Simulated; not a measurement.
System: BaZrS3 (Pnma, No. 62; cell taken from a computed entry). Method: r²SCAN+SOC (PAW).

Settings: plane-wave cutoff 560 eV, 6×4×6 k mesh (along the axes of the cell as run), Fermi–Dirac smearing 0.01 eV, PAW data made under PBE.

Cell (relaxed with PBEsol):

Space group Pnma (No. 62); a = 7.073 Å, b = 9.911 Å, c = 6.922 Å, α = β = γ = 90.00°

```json
[
 {"atom": "Ba", "site": "4c", "symmetry": ".m.", "x": "0.0543", "y": "0.2500", "z": "0.0123"},
 {"atom": "Zr", "site": "4b", "symmetry": "-1", "x": "0.0000", "y": "0.0000", "z": "0.5000"},
 {"atom": "S", "site": "4c", "symmetry": ".m.", "x": "0.0057", "y": "0.7500", "z": "0.4347"},
 {"atom": "S", "site": "8d", "symmetry": "1", "x": "0.2921", "y": "0.0343", "z": "0.2926"}
]
```

What does this level give for the band gap?


* **band gap**: 1.28 eV (direct)

Note: cell and atoms aren't relaxed at this level (largest force component 0.09 eV/Å, pressure 3.0 GPa).

The computed numbers hold no vibrational or temperature effects.
